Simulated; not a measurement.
Levels about the gap of amorphous In$_{24}$O$_{38}$Ge (63 atoms in a cell of 894 Å³, 6.39 g/cm³; zone centre alone, so wide bands show as single levels with stretches between that a denser mesh fills), at the geometry that PBE relaxed, where it gives -0.5 GPa on a denser mesh. Exact exchange is cut at the faces of this small cell, which leaves a finite-size error. The participation number counts the atoms over which a state spreads; weights are charges in smoothed Voronoi cells. The levels come from a single point, so bond lengths are those of that geometry. Method of the levels: HSE06, scalar-relativistic without spin-orbit coupling. Sampling: the zone centre alone; Fermi-Dirac width 0.02 eV; no spin polarisation. At PBE the levels at the filled edge of the gap are localised (band-tail or defect states), and the nearest spread-out levels lie 0.7 eV apart at the zone centre. That spacing is far above the smearing width, but it depends on the bands' dispersion, so it is a value of this cell and mesh.

The cell was made by melting and quenching with the CHGNet potential and then relaxed with DFT. O atoms were pushed apart under 1.9 Å during the dynamics, to hinder bonds among them. The hot cell started wider than the set density and was brought back towards it in steps. It is the lowest in DFT energy of 2 quenches. It is a model cell: composition and starting density were chosen by hand, and all elements were melted together. No dispersion term was used. Its density started from a set value of 6.39 and ended at 6.39 g/cm³. The simulated quench (nominally 280 K/ps over its main leg) is rapid and tends to freeze in more defects than a deposited or slowly cooled glass has. A cell of this size samples the disorder only roughly. The volume was held where the preparation left it, at a PBE pressure of -0.5 GPa (tension). Stress components on the final sampling reach 1.6 GPa.

```json
[
 {"E - E(highest filled), eV": "-0.29", "filling": "filled", "participation number": "15.0", "largest on": "O, 4 neighbours", "weight O": "0.93", "weight In": "0.07", "weight Ge": "0.00"},
 {"E - E(highest filled), eV": "-0.26", "filling": "filled", "participation number": "15.5", "largest on": "O, 4 neighbours", "weight O": "0.93", "weight In": "0.07", "weight Ge": "0.00"},
 {"E - E(highest filled), eV": "-0.19", "filling": "filled", "participation number": "16.9", "largest on": "O, 4 neighbours", "weight O": "0.94", "weight In": "0.06", "weight Ge": "0.00"},
 {"E - E(highest filled), eV": "-0.17", "filling": "filled", "participation number": "13.6", "largest on": "O, 4 neighbours", "weight O": "0.94", "weight In": "0.06", "weight Ge": "0.00"},
 {"E - E(highest filled), eV": "-0.12", "filling": "filled", "participation number": "14.2", "largest on": "O, 3 neighbours", "weight O": "0.93", "weight In": "0.07", "weight Ge": "0.00"},
 {"E - E(highest filled), eV": "-0.02", "filling": "filled", "participation number": "9.3", "largest on": "O, 3 neighbours", "weight O": "0.94", "weight In": "0.06", "weight Ge": "0.00"},
 {"E - E(highest filled), eV": "0.00", "filling": "filled", "participation number": "7.0", "largest on": "O, 3 neighbours", "weight O": "0.95", "weight In": "0.05", "weight Ge": "0.00"},
 {"E - E(highest filled), eV": "1.78", "filling": "empty", "participation number": "58.1", "largest on": "In, 5 neighbours", "weight O": "0.52", "weight In": "0.47", "weight Ge": "0.01"},
 {"E - E(highest filled), eV": "4.67", "filling": "empty", "participation number": "23.0", "largest on": "In, 5 neighbours", "weight O": "0.58", "weight In": "0.42", "weight Ge": "0.00"},
 {"E - E(highest filled), eV": "4.82", "filling": "empty", "participation number": "26.0", "largest on": "In, 4 neighbours", "weight O": "0.59", "weight In": "0.41", "weight Ge": "0.00"},
 {"E - E(highest filled), eV": "5.10", "filling": "empty", "participation number": "32.8", "largest on": "In, 5 neighbours", "weight O": "0.58", "weight In": "0.40", "weight Ge": "0.01"},
 {"E - E(highest filled), eV": "5.17", "filling": "empty", "participation number": "46.7", "largest on": "In, 5 neighbours", "weight O": "0.59", "weight In": "0.40", "weight Ge": "0.01"},
 {"E - E(highest filled), eV": "5.23", "filling": "empty", "participation number": "43.5", "largest on": "In, 6 neighbours", "weight O": "0.60", "weight In": "0.40", "weight Ge": "0.01"},
 {"E - E(highest filled), eV": "5.41", "filling": "empty", "participation number": "42.1", "largest on": "In, 5 neighbours", "weight O": "0.60", "weight In": "0.40", "weight Ge": "0.01"}
]
```

Most localised among these is the filled level at +0.00 eV, spread over about 7 atoms and largest on an O atom, which has 3 neighbours (In 2.08 Å, In 2.11 Å, In 2.16 Å).
